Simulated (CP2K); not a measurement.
Worked example: self-consistent single point of VPt2 (P1, 3 atoms in the cell) in CP2K.

Method of the run: PBEsol, GPW, DZVP-MOLOPT-SR-GTH basis, GTH-PBE potentials (GTH_POTENTIALS) in CP2K.

```yaml
crystal:
  lattice:
    - [4.79396, 0.00000, 0.00000]
    - [2.51120, 4.08362, 0.00000]
    - [-3.28410, -2.70098, 2.21392]
  atoms:
    - { symbol: V, position: [0.99544, 0.01127, 0.01046] }
    - { symbol: Pt, position: [0.67923, 0.64593, 0.99834] }
    - { symbol: Pt, position: [0.32533, 0.34280, 0.99120] }
```

Reference input (self-consistent single point, DFT LDA (Pade form), GPW, DZVP-MOLOPT-SR-GTH basis, GTH-PADE potentials (GTH_POTENTIALS)): CUTOFF = 600 Ry; REL_CUTOFF = 50 Ry; SMEAR/METHOD = GAUSSIAN; SIGMA = 0.136 eV; KPOINTS/SCHEME = MACDONALD 5 7 8 0 0 0.0625; XC_FUNCTIONAL = PADE; V/BASIS_SET = DZVP-MOLOPT-SR-GTH; V/POTENTIAL = GTH-PADE-q13; Pt/BASIS_SET = DZVP-MOLOPT-SR-GTH; Pt/POTENTIAL = GTH-PADE-q18; METHOD = GPW; EPS_DEFAULT = 1e-10. This run's input differs from it in these lines:

```diff
@@ -42,3 +42,6 @@
     &XC
-      &XC_FUNCTIONAL PADE
+      &XC_FUNCTIONAL
+        &PBE
+          PARAMETRIZATION PBESOL
+        &END PBE
       &END XC_FUNCTIONAL
@@ -74,3 +77,3 @@
       BASIS_SET DZVP-MOLOPT-SR-GTH
-      POTENTIAL GTH-PADE-q13
+      POTENTIAL GTH-PBE-q13
     &END KIND
@@ -78,3 +81,3 @@
       BASIS_SET DZVP-MOLOPT-SR-GTH
-      POTENTIAL GTH-PADE-q18
+      POTENTIAL GTH-PBE-q18
     &END KIND
```

Output (repeated stretches shortened):

```
 SCF WAVEFUNCTION OPTIMIZATION

  Step     Update method      Time    Convergence         Total energy    Change
     1 NoMix/Diag. 0.30E+00      -     1.66205678      -312.8687696053 -3.13E+02
     2 Broy./Diag. 0.30E+00      -     0.98275366      -314.4463190547 -1.58E+00
     3 Broy./Diag. 0.30E+00      -     0.40980635      -313.7778360406  6.68E-01
     4 Broy./Diag. 0.30E+00      -     0.45594498      -312.8422410067  9.36E-01
     5 Broy./Diag. 0.30E+00      -     0.39022871      -310.6368679928  2.21E+00
     6 Broy./Diag. 0.30E+00      -     0.04646001      -312.0242755256 -1.39E+00
   [... 7 lines left out ...]
    14 Broy./Diag. 0.30E+00      -     0.00005559      -311.6722457286  4.97E-04
    15 Broy./Diag. 0.30E+00      -     0.00000964      -311.6719904599  2.55E-04
    16 Broy./Diag. 0.30E+00      -     0.00000145      -311.6719511828  3.93E-05
    17 Broy./Diag. 0.30E+00      -     0.00000049      -311.6719586875 -7.50E-06
  *** SCF run converged in    17 steps ***

  Overlap energy of the core charge distribution:               0.00000000017719
  Self energy of the core charge distribution:               -492.72556963170723
  Core Hamiltonian energy:                                    114.14509996365786
  Hartree energy:                                              98.60529926214662
  Exchange-correlation energy:                                -31.69604094855936
  Smearing free energy correction:                             -0.00074733281712
  Fermi energy:                                                 0.57310567461538

  Total energy:                                              -311.67195868748439
  Total energy (extrapolated to sigma->0):                   -311.67158502107583

   [... lines left out ...]

 STRESS| Analytical stress tensor [bar]
 STRESS|                        x                   y                   z
 STRESS|      x       -2.71967260347E+04  -3.04645874696E+04   1.08668532429E+04
 STRESS|      y       -3.04645874696E+04  -4.61925706712E+04   2.30751723636E+03
 STRESS|      z        1.08668532429E+04   2.30751723636E+03  -3.60228101721E+04
 STRESS| 1/3 Trace                                            -3.64707022927E+04
```

The run converged in 17 iterations. Against the reference run the pressure goes from -41.82 to -3.65 GPa and the largest force goes from 0.822 to 1.259 eV/Å. Such a jump in pressure is far larger than LDA and PBEsol normally differ by in a metal. The potentials changed along with the functional, in a small basis that stayed the same, so these differences must not be read as the effect of the functional.

The starting cell comes from a database of computed structures (which also holds hypothetical and non-ambient phases and stackings), without a prior relaxation at this level. Its atoms were displaced at random from the sites of space group no. 71. Spin polarisation is off. Values carry the incompleteness of an atom-centred basis. The potentials were made for another functional than the one used. With a pressure of about -4 GPa the cell is away from its equilibrium volume at this level. Forces in this geometry exceed 1 eV/Å.

Cost on one core of a shared machine: roughly 90 s.
